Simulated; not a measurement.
## A computed series for Ca: pressure series

Base system: Ca in the fcc (Cu type) structure (space group Fm-3m, No. 225).

```
Ca
1.0
    0.00000     2.76325     2.76325
    2.76325     0.00000     2.76325
    2.76325     2.76325     0.00000
Ca
1
Direct
  0.00000   0.00000   0.00000
```

Cell and atoms are relaxed at each pressure.

Method: PBE, no SOC.

Notes on the quantities. enthalpy: H = E + PV relative to the base's energy.

```
change                 enthalpy  lattice parameter a
----------------  -------------  -------------------
base                          –              5.527 Å
pressure −2 GPa   -0.56 eV/atom              5.804 Å
pressure −1 GPa   -0.27 eV/atom                  [?]
pressure 0.3 GPa  +0.08 eV/atom              5.495 Å
pressure 0.7 GPa  +0.18 eV/atom              5.457 Å
pressure 1.5 GPa  +0.38 eV/atom              5.386 Å
pressure 3 GPa    +0.73 eV/atom              5.276 Å
pressure 5 GPa    +1.18 eV/atom              5.153 Å
pressure 7.5 GPa  +1.69 eV/atom              5.031 Å
pressure 10 GPa   +2.17 eV/atom                  [?]
```

Question: What belongs in the blanks?

Answer: 
- pressure −1 GPa, lattice parameter a: 5.645 Å
- pressure 10 GPa, lattice parameter a: 4.933 Å

Load acts through the strain it causes; cell and atoms are relaxed under it. Stability against distortions was not tested. No other phases were tried under pressure.
